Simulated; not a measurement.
# AlCu, response to strain

The reference is AlCu (space group C2/m, No. 12).

```
AlCu
1.0
    5.97605    -2.03048     0.00000
    5.97605     2.03048     0.00000
   -3.90277     0.00000     5.60677
Cu Al
5 5
Direct
  0.00000   0.00000   0.00000
  0.25813   0.25813   0.23902
  0.74187   0.74187   0.76098
  0.10932   0.10932   0.77239
  0.89068   0.89068   0.22761
  0.50000   0.50000   0.50000
  0.15535   0.15535   0.45983
  0.84465   0.84465   0.54017
  0.37751   0.37751   0.99422
  0.62249   0.62249   0.00578
```

Cartesian axes are those of the cell as printed.

Strains are applied to the cell and any free atomic positions relax; under biaxial strain the out-of-plane vector relaxes too.

All numbers come from PBEsol, no spin-orbit coupling.

Notes on the quantities. pressure: mean of the normal stresses, compression positive.

```csv
case,shortest interatomic distance,pressure
base,2.376 Å,0.0 GPa
"biaxial strain −0.61 %, plane normal [001], relaxed out of plane",2.371 Å,1.0 GPa
"biaxial strain −0.28 %, plane normal [001], relaxed out of plane",2.374 Å,0.4 GPa
"biaxial strain +2.81 %, plane normal [001], relaxed out of plane",2.407 Å,-4.3 GPa
tensor shear ε_xz = +1.49 %,2.395 Å,0.0 GPa
```

Without a gap, meshes like the base's 12×12×9 leave anisotropic stresses uncertain by several tenths of a GPa, and small strain energies with them. Whether these cells are dynamically stable was not tested. All final runs are without spin polarisation.
